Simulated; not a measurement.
# Ni, response to strain

Start from Ni in the fcc (Cu type) structure (space group Fm-3m, No. 225; a = 3.521 Å; ferromagnetic; relaxed with 0.1 eV smearing). Axes: x, y, z lie along the cube axes.

Strains are applied to the cell and any free atomic positions relax; under biaxial strain the out-of-plane vector relaxes too; under stress the whole cell relaxes.

Calculations: Kohn–Sham DFT with the PBE functional, run with PAW and 420 eV plane waves, no SOC, earlier PAW set.

Notes on the quantities. pressure: mean of the normal stresses, compression positive; energy relative to the base: free energy F.

| change | volume per atom | space group | pressure | energy relative to the base |
|---|---|---|---|---|
| base | 10.91 Å³ | Fm-3m (No. 225) | 0.0 GPa | 0 meV/atom |
| biaxial strain +2.50 %, plane normal [001], relaxed out of plane | ? | I4/mmm (No. 139) | -3.4 GPa | ? |
| biaxial strain +2.61 %, plane normal [001], relaxed out of plane | 11.13 Å³ | I4/mmm (No. 139) | -3.6 GPa | +10 meV/atom |
| biaxial strain −0.80 %, plane normal [110], relaxed out of plane | 10.80 Å³ | Immm (No. 71) | 2.1 GPa | +1.7 meV/atom |
| biaxial strain +0.93 %, plane normal [111], relaxed out of plane | 11.06 Å³ | R-3m (No. 166) | -2.4 GPa | +2.4 meV/atom |
| uniaxial strain ε_zz = −0.48 % | 10.86 Å³ | I4/mmm (No. 139) | 1.0 GPa | +0.2 meV/atom |
| tensor shear ε_xy = −0.93 % | 10.91 Å³ | Immm (No. 71) | 0.1 GPa | +1.5 meV/atom |
| tensor shear ε_xz = −0.16 % | 10.91 Å³ | Immm (No. 71) | 0.0 GPa | 0.0 meV/atom |
| uniaxial stress, 5 GPa tension along z | 11.01 Å³ | I4/mmm (No. 139) | – | +5.0 meV/atom |
| uniaxial stress, 2 GPa compression along z | 10.88 Å³ | I4/mmm (No. 139) | – | +0.9 meV/atom |

### Question
What belongs in the blanks?

### Answer

- biaxial strain +2.50 %, plane normal [001], relaxed out of plane, volume per atom: 11.12 Å³
- biaxial strain +2.50 %, plane normal [001], relaxed out of plane, energy relative to the base: +9.4 meV/atom

The magnetic state is the one reached from the starting moments; the real material's order can differ, and small cells can't hold many antiferromagnetic ones. Beyond what the load breaks, stability against distortions was not tested.
